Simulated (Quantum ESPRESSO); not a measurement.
A working Quantum ESPRESSO input for As2Cd2Ca (P-3m1, 5 atoms in the cell) (DFT, PBEsol, plane waves, GBRV 1.5 ultrasoft (PBESOL) pseudopotentials):

```fortran
&CONTROL
 calculation = 'scf'
 prefix = 'Ca(CdAs)2'
 outdir = './tmp/'
 pseudo_dir = './'
 tprnfor = .true.
 tstress = .true.
/
&SYSTEM
 ibrav = 4
 celldm(1) = 8.2977879064
 celldm(3) = 1.636073690062
 nat = 5
 ntyp = 3
 ecutwfc = 40
 ecutrho = 200
 occupations = 'smearing'
 smearing = 'gauss'
 degauss = 0.019992
/
&ELECTRONS
 conv_thr = 1.0e-11
/
ATOMIC_SPECIES
As    74.9216  as_pbesol_v1.uspp.F.UPF
Cd   112.4140  cd_pbesol_v1.uspp.F.UPF
Ca    40.0780  ca_pbesol_v1.uspp.F.UPF
ATOMIC_POSITIONS {crystal}
As    0.3333333333    0.6666666667    0.2382000000
As    0.6666666667    0.3333333333    0.7618000000
Cd    0.3333333333    0.6666666667    0.6331000000
Cd    0.6666666667    0.3333333333    0.3669000000
Ca    0.0000000000    0.0000000000    0.0000000000
K_POINTS {automatic}
6 6 3  0 0 0
```

The run converged in 12 iterations: free energy E − TS -5224.5066 eV; Fermi level (on the code's own zero) 8.35 eV; pressure -0.95 GPa; largest force (vector length) 0.116 eV/Å. Each of these slips is then made, one at a time:

(1)
```diff
- nat = 5
+ nat = 4
```

(2)
```diff
- conv_thr = 1.0e-11
+ conv_thr = 1.0d-2
```

(3)
```diff
-Ca    0.0000000000    0.0000000000    0.0000000000
+Ca1    0.0000000000    0.0000000000    0.0000000000
```

Task: What happens in each case?

Result: 
(1) An atom count that does not match the list of atoms. The run converged in 11 iterations without an error; against the sound input the pressure goes from -0.95 to -2.91 GPa and the largest force goes from 0.116 to 0.190 eV/Å. The full log also holds: “Warning: card CA    0.0000000000    0.0000000000    0.0000000000 ignored”.

(2) A convergence threshold that is too loose. The run converged in 4 iterations without an error; against the sound input the free energy hardly moves (within 1 meV/atom), the pressure goes from -0.95 to -5.67 GPa and the largest force goes from 0.116 to 0.422 eV/Å. The full log also holds: “SCF correction compared to forces is large: reduce conv_thr to get better values”.

(3) An atom label that is not in the list of species. The program stopped before any SCF iteration.
```
Error in routine read_cards (5):
species Ca1 in ATOMIC_POSITIONS is nonexistent
```

The starting cell comes from a database of published, mostly measured structures (it also holds non-ambient and calculated ones), without a prior relaxation at this level. The run gives no clean gap (levels at the Fermi energy touch, overlap or are partly filled at this smearing), which alone does not show that the compound is a metal.

Left out of this page: 4 runs of the series outside the window shown, repeating another row's setting, or not comparable.
